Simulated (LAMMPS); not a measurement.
Melts of ZnSe (zinc blende) with 75 % of Zn sites Cd cooled to 300 K at several rates.

All values are model results, not measurements: classical MD, pair style sw, file CdTeZnSeHgS0.sw, run in LAMMPS.

```csv
cooling rate (K/s),energy above the crystal,state,density,coordination number of Cd by Se,rough cost
1e+12,0.145 eV/atom,crystallised with many defects,5.43 g/cm³ (one sample),3.84 (counted to 3.30 Å),30 core-minutes
1e+13,0.290 eV/atom,glass,5.25 g/cm³ (one sample),3.71 (counted to 3.30 Å),5 core-minutes
1e+14,0.352 eV/atom,glass,5.15 g/cm³ (one sample),3.54 (counted to 3.26 Å),7 core-minutes
```

Energies are compared after relaxing both the cooled sample and the starting crystal at 0 K. Costs are rough, come from shared machines and include melting and analysis; the difference between the two fastest coolings is timing noise.

Caution: the real material is a solid solution of CdSe and ZnSe, which melts over a range of temperatures rather than congruently, and it loses its more volatile elements when melted in the open.

Caution (row 1e+12): the cell keeps the atom count and shape of the starting crystal, which eases freezing.
